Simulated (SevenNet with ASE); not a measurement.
System: Ge (diamond structure), 64 atoms, at 1110 K and 0 GPa, heated as the crystal.

Level of theory: machine-learned potential SevenNet-0 (11 Jul 2024), trained on MPtrj (PBE and PBE+U), run in SevenNet with ASE.

Give the density, the state found, the mean frequency of the velocity spectrum as this potential yields it.

density: 5.05 ± 0.05 g/cm³; state found: liquid; mean frequency of the velocity spectrum: 2.5 THz.

Caution: the crystal melted in this run below the measured melting point of 1211 K, so the potential melts low, at least in this small cell.
